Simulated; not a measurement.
Input and output of a self-consistent single point for LaBr2 (P6_3/mmc, 6 atoms in the cell) (unnamed code).

Level of theory: LDA (PW92), PAW files made with PBE (plane waves; the unnamed code).

```xyz
6
Lattice="4.1294 0.0000 0.0000 -2.0647 3.5762 0.0000 0.0000 0.0000 15.2392" Properties=species:S:1:pos:R:3 pbc="T T T"
La     0.0000     0.0000    11.4294
La     0.0000     0.0000     3.8098
Br     0.0000     2.3841     1.8933
Br     2.0647     1.1921    13.3458
Br     2.0647     1.1921     9.5129
Br     0.0000     2.3841     5.7263
```

Reference input (self-consistent single point, DFT, PBEsol, plane waves, PAW files made with PBE): basis.ecutwfc = 420 eV; kpoints.mp_grid.grid = 5 5 2; hamiltonian.xc = pbesol; hamiltonian.pseudopotentials = {kind: paw} (the program's default PAW files); scf.occupations.method = fixed. This run's input differs from it in these lines:

Unnamed-code input:
```diff
@@ -19,3 +19,3 @@
 hamiltonian:
-  xc: pbesol
+  xc: lda
   pseudopotentials:
```

The program printed (abridged):

```
SCF iter   1: F=—  HF=-22953.189051 eV  |F-HF|=—  |Δ(HF+E_count)|=         —  Δρ=2.08e-1  dr2=2.39e2  ethr=3.10e-3  ⟨swp⟩=3.7  Hψ=1148  notcnv=0  defer=13
all-band conjugate gradients solve this SCF's bands
   [... lines left out ...]
WARN: the bands overlap at the fill by count (25 filled at each k-point of a channel) …
SCF 1 converged in 12 iterations: F = -22938.048502 eV  dr2 = 5.17e-8
Free energy (F): -22938.048502 eV
Internal energy: -22938.048502 eV  (E = F + TS)
E sigma→0 (E₀):  -22938.048502 eV
Fermi energy:    6.007150 eV
--- Forces (eV/Å), atoms counted from 1 ---
  atom   1  La    -0.00000000    -0.00000000     0.00000000
  atom   2  La    -0.00000000     0.00000000     0.00000000
  atom   3  Br     0.00000000     0.00000000     0.39217464
  atom   4  Br     0.00000000    -0.00000000    -0.39217464
  atom   5  Br     0.00000000    -0.00000000     0.39217464
  atom   6  Br     0.00000000     0.00000000    -0.39217464
--- Stress (GPa, compression-positive) ---
       -2.540857       0.000000       0.000000
        0.000000      -2.540857       0.000000
        0.000000       0.000000      -2.957816
  P = ⅓ Tr σ = -2.6798 GPa (-26.798 kbar)
  The stress holds the Pulay correction. Without it, at fixed plane waves, as pw.x and ABINIT print it: P = -2.6939 GPa
```

The run converged in 12 iterations. Both runs are without spin polarisation and fill the same 25 bands at every k-point, although the bands overlap (by 0.30 eV here). So the state isn't the metallic ground state, which needs smeared occupations, and a magnetic state, possible with one d electron per La, wasn't tried. The energies, forces and pressures belong to this constrained filling. Against the reference run the pressure goes from -1.49 to -2.68 GPa and the largest force goes from 0.262 to 0.392 eV/Å.

The starting cell comes from a database of computed structures (which also holds hypothetical and non-ambient phases and stackings), without a prior relaxation at this level. Its lattice was rescaled by a random factor within 2.5 % of one. The unnamed code's pressure includes its estimate of the finite-basis (Pulay) stress.
